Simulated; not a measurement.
CoSi: response to strain

Consider CoSi (space group P2_13, No. 198; non-magnetic).

```
CoSi
1.0
    4.43073     0.00000     0.00000
    0.00000     4.43073     0.00000
    0.00000     0.00000     4.43073
Co Si
4 4
Cartesian
  0.64252   0.64252   0.64252
  2.85788   1.57285   3.78822
  3.78822   2.85788   1.57285
  1.57285   3.78822   2.85788
  3.73594   3.73594   3.73594
  1.52057   2.91016   0.69479
  0.69479   1.52057   2.91016
  2.91016   0.69479   1.52057
```

Cartesian axes are those of the cell as printed.

Strains are applied to the cell and any free atomic positions relax; under biaxial strain the out-of-plane vector relaxes too; under stress the whole cell relaxes.

Computed with PBE (PAW; 420 eV plane waves; no SOC).

Notes on the quantities. energy relative to the base: free energy F; pressure: mean of the normal stresses, compression positive.

```csv
change,energy relative to the base,pressure,shortest interatomic distance
base,0 meV/atom,0.0 GPa,2.316 Å
"biaxial strain −2.13 %, plane normal [110], relaxed out of plane",[?],[?],2.277 Å
isotropic strain +0.56 %,+2.1 meV/atom,[?],2.325 Å
uniaxial strain ε_xx = +5.17 %,+27 meV/atom,-9.0 GPa,2.329 Å
"uniaxial stress, 5 GPa compression along x",+2.7 meV/atom,–,[?]
```

Q: Some entries are withheld; estimate them.

A: 
- biaxial strain −2.13 %, plane normal [110], relaxed out of plane, energy relative to the base: +13 meV/atom
- biaxial strain −2.13 %, plane normal [110], relaxed out of plane, pressure: 6.4 GPa
- isotropic strain +0.56 %, pressure: -3.5 GPa
- uniaxial stress, 5 GPa compression along x, shortest interatomic distance: 2.308 Å

Beyond what the load breaks, stability against distortions was not tested. Seeded moments were not kept for the base. All final runs are without spin polarisation.
